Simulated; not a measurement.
A structure of TiSe2 on TaSe2 (TaSe2 trigonal-prismatic (1H); TiSe2 octahedral (1T); facing Se atop Se, which symmetry holds and which is mostly a maximum against sliding; layers strained to one cell) off equilibrium:

```xyz
6
Lattice="3.4374 0.0000 0.0000 -1.7187 2.9769 0.0000 0.0000 0.0000 27.5600" Properties=species:S:1:pos:R:3 pbc="T T T"
Se     1.7187     0.9923     9.0000
Ta     0.0000     1.9846    10.6800
Se     1.7187     0.9923    12.3600
Se     1.7187     0.9923    15.4600
Ti     0.0000     0.0000    17.0100
Se     0.0000     1.9846    18.5600
```

All values below come from PBE+D3(BJ) (plane waves to 420 eV, PAW). Spin–orbit coupling is left out; the runs are not spin-polarised. Its k-point mesh 15×15×1, Fermi–Dirac width 0.05 eV. A dipole correction is on.

Problem. What forces act on the atoms (eV/Å, in the order given)?

Solution. 
```json
[
 {"atom": "Se1", "Fx": "0.000", "Fy": "0.000", "Fz": "-0.114"},
 {"atom": "Ta2", "Fx": "0.000", "Fy": "0.000", "Fz": "0.250"},
 {"atom": "Se3", "Fx": "0.000", "Fy": "0.000", "Fz": "-0.448"},
 {"atom": "Se4", "Fx": "0.000", "Fy": "0.000", "Fz": "0.075"},
 {"atom": "Ti5", "Fx": "0.000", "Fy": "0.000", "Fz": "-0.151"},
 {"atom": "Se6", "Fx": "0.000", "Fy": "0.000", "Fz": "0.388"}
]
```
